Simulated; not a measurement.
H interstitial started on C in metastable 2H silicon carbide: one set of geometries, relaxed with PBE, evaluated (PAW, plane waves to 420 eV, 500 eV under r2SCAN) with PBE, r2SCAN.

Set-up: 96-site cell; 2×2×2 shifted k-points; start: bound to C, open side; after relaxation only the +1 state has H bound to C (1.12 Å), while in the neutral and −1 states H sits among three Si atoms (1.92 and 1.78 Å); charged states image-corrected; finite-size errors of tenths of an eV; flagged in the runs: a host whose relaxation on this sampling wasn't shown to rest.

```json
[
 {"quantity": "host gap (eV)", "PBE": "2.31", "r2SCAN": "2.68"},
 {"quantity": "ε(+1/0) above the VBM (eV), not thermodynamic with PBE or r2SCAN", "PBE": "1.62", "r2SCAN": "1.81"},
 {"quantity": "ε(0/−1) above the VBM (eV), not thermodynamic with PBE or r2SCAN", "PBE": "0.72", "r2SCAN": "0.83"},
 {"quantity": "neutral formation energy against H2 molecule in a box (eV)", "PBE": "2.81", "r2SCAN": "2.96"},
 {"quantity": "largest moment on one atom at charge 0 (μB)", "PBE": "0.37", "r2SCAN": "0.42"}
]
```

PBE narrows the gap by 0.37 eV against r2SCAN, the highest level run, and puts the levels 0.15 eV lower above the valence-band maximum on average.

The program is a first-principles code.
